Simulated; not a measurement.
Starting structure for SiH3 on the 1x1 (10-10) surface of wurtzite AlN (cut with top plane Al + N), one in a 2x1 cell, started at the site 'bridge Al-Al-Al-N (span 3.1 Å)'.

Host crystal: wurtzite AlN, with a band gap (PBE, scalar-relativistic without spin-orbit coupling).

```xyz
36
Lattice="6.2605 0.0000 0.0000 0.0000 5.0182 0.0000 0.0000 0.0000 28.5000" Properties=species:S:1:pos:R:3 pbc="T T T"
Al     1.5651     5.1306     9.9986
Al     4.6954     5.1306     9.9986
N      1.5651     1.8725     9.7801
N      4.6954     1.8725     9.7801
Al     0.0000     2.4583    10.5517
Al     3.1303     2.4583    10.5517
N      0.0000     4.3731    10.6282
N      3.1303     4.3731    10.6282
Al     0.0000     5.0106    12.4874
Al     3.1303     5.0106    12.4874
N      0.0000     1.8946    12.4474
N      3.1303     1.8946    12.4474
Al     1.5651     2.4809    13.3250
Al     4.6954     2.4809    13.3250
N      1.5651     4.3993    13.3470
N      4.6954     4.3993    13.3470
Al     1.5651     4.9900    15.1750
Al     4.6954     4.9900    15.1750
N      1.5651     1.8903    15.1530
N      4.6954     1.8903    15.1530
Al     0.0000     2.5016    16.0126
Al     3.1303     2.5016    16.0126
N      0.0000     4.4037    16.0526
N      3.1303     4.4037    16.0526
Al     0.0000     4.9673    17.9483
Al     3.1303     4.9673    17.9483
N      0.0000     1.8640    17.8718
N      3.1303     1.8640    17.8718
Al     1.5651     2.6215    18.5014
Al     4.6954     2.6215    18.5014
N      1.5651     4.3816    18.7199
N      4.6954     4.3816    18.7199
Si     0.0000     3.4157    20.0799
H      1.4000     3.4157    20.5799
H     -0.7000     4.6281    20.5799
H     -0.7000     2.2032    20.5799
```

The numbers are results of PBE (plane waves to 420 eV, PAW), not measurements.

Set-up: 36 atoms, 8.9 Å thick at the start under the adsorbate (thin: gaps and levels are the slab's own); mesh 3x4x1; 0.01 eV smearing; dipole correction on; 16 atoms held, the rest relaxed; no symmetry held; spin-polarised, no spin-orbit, no U, no dispersion correction. Held atoms (counted from 1): 1, 2, 3, 4, 5, 6, 7, 8, 9, 10, 11, 12, 13, 14, 15, 16.

Task: Which atoms move most when this structure relaxes, how far, and what energy is gained?

Result: the energy falls by 4.08 eV. The run ends with a moment of 0.8 μB a cell. At the end it is bonded to N. In PBE it is, or lies within 0.03 eV of, the lowest of the starts that converged. Moves over a fifth of the largest (Å, atoms counted from 1):

| atom | Δx | Δy | Δz |
|---|---|---|---|
| H34 | 1.24 | 1.55 | 0.67 |
| H36 | 1.40 | 1.28 | 0.56 |
| Si33 | 1.34 | 1.30 | 0.47 |
| H35 | 1.10 | 1.24 | 0.20 |

Path of the relaxation:

| step | E − E_final (eV) |
|---|---|
| 1 | 4.077 |
| 4 | 1.618 |
| 7 | 1.073 |
| 10 | 0.610 |
| 13 | 0.231 |
| 16 | 0.055 |
| 19 | 0.002 |
| 23 | 0.000 |
